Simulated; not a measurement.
Al (fcc), Σ17 (223) [1-10] symmetric tilt. One Na atom replaces one Al atom in a bicrystal of 32 atoms (one solute to 34 Å² of one boundary, a high coverage); atoms relaxed, cell held. Energies count from the site farthest from both boundaries, which lies only 3.9 Å away; negative means that the solute is drawn to the site. The cell is neutral. k-points: Γ-centred 3×11×2 mesh; occupations: Fermi-Dirac, 0.10 eV; spin polarisation not allowed. Spin-orbit coupling is left out.

Sites tried, by distance from the nearest boundary plane (Å): 0.05, 0.34, 0.89, 1.37.

Task: Does Na segregate by PBE, and with what energy at each site?

Result: 0.05 Å: -0.08 eV; 0.34 Å: -0.03 eV; 0.89 Å: 0.03 eV; 1.37 Å: 0.04 eV. The most favoured site tried binds it by 0.08 eV.
